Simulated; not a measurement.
The parent structure is PbTiO3 in the cubic perovskite structure (space group Pm-3m, No. 221; a = 3.919 Å).

Method: PBEsol, no SOC.

Base values:

| Property | Result |
|---|---|
| Valley order | Γ 1.57 eV; a point along ⟨100⟩, about 0.1 Å⁻¹ from Γ 1.57 eV; X along ⟨100⟩ 1.57 eV; a point along ⟨111⟩, about 0.7 Å⁻¹ from Γ 2.60 eV |
| Lattice parameter a | 7.406 bohr |

The change: cell and atoms relaxed at a pressure of 15 GPa.

### Question
What does the calculation give for the valley order, lattice parameter a and mean gap deformation potential ΔEg/Δln V after the change?

### Answer
The valley order (the lowest conduction-band minima on the path, energy above the VBM, named in the base's zone) becomes X along ⟨100⟩ 1.45 eV; a point along ⟨100⟩, about 0.7 Å⁻¹ from Γ 1.45 eV; Γ 1.45 eV; a point along ⟨111⟩, about 0.7 Å⁻¹ from Γ 2.57 eV (base: Γ 1.57 eV; a point along ⟨100⟩, about 0.1 Å⁻¹ from Γ 1.57 eV; X along ⟨100⟩ 1.57 eV; a point along ⟨111⟩, about 0.7 Å⁻¹ from Γ 2.60 eV); the lattice parameter a shrinks by 0.165 bohr, from 7.406 bohr to 7.241 bohr; the mean gap deformation potential ΔEg/Δln V comes out as +1.8 eV.

With Pb present, leaving out spin-orbit coupling can change the band edges. Load acts through the strain it causes; cell and atoms are relaxed under it. Whether these cells are dynamically stable was not tested. Competing high-pressure phases were not computed. The final runs are not spin-polarised. Many cubic perovskites are stable only at high temperature; tilts and polar distortions were not tested. This is not the structure that PbTiO3 has at room temperature and ambient pressure.
